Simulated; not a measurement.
Cu3N under a change: holes 1.0×10^22 cm⁻³

Start from Cu$_{3}$N (space group Pm-3m, No. 221; a = 3.7872 Å).

The change: hole doping at 1.0×10^22 cm⁻³ (0.543 per cell), with a uniform compensating background at fixed cell and a 300 K Fermi–Dirac width.

Level of theory: r2SCAN, no spin-orbit coupling. Γ-centred 16×16×16 mesh, Fermi–Dirac width 0.0259 eV.

* **Gap between the host's bands**: 0.63 eV (base 0.23 eV)
* **Gap character**: indirect, R → M (base indirect, R → M)
* **Valley order (the lowest conduction-band minima on the path, energy above the VBM, named in the base's zone)**: M along ⟨110⟩ 0.63 eV; Γ 1.24 eV; X along ⟨100⟩ 2.00 eV (base M along ⟨110⟩ 0.23 eV; Γ 1.21 eV; X along ⟨100⟩ 1.84 eV)
* **Fermi level relative to the doped band's edge (positive inside the band; to 0.05 eV)**: +0.65 eV

Final structure:

```yaml
crystal:
  lattice:
    - [3.78716, 0.00000, 0.00000]
    - [0.00000, 3.78716, 0.00000]
    - [0.00000, 0.00000, 3.78716]
  atoms:
    - { symbol: N, position: [0.00000, 0.00000, 0.00000] }
    - { symbol: Cu, position: [0.50000, 0.00000, 0.00000] }
    - { symbol: Cu, position: [0.00000, 0.00000, 0.50000] }
    - { symbol: Cu, position: [0.00000, 0.50000, 0.00000] }
```
Cell charge +0.543178.

Charged cell with a jellium background: band edges are those of the host's band count, energies are not comparable with the neutral cell, and many-body gap narrowing is missing. Stability against distortions was not tested. The final runs are not spin-polarised. A zero or small gap of Cu3N can be the functional's error rather than a property of the material.
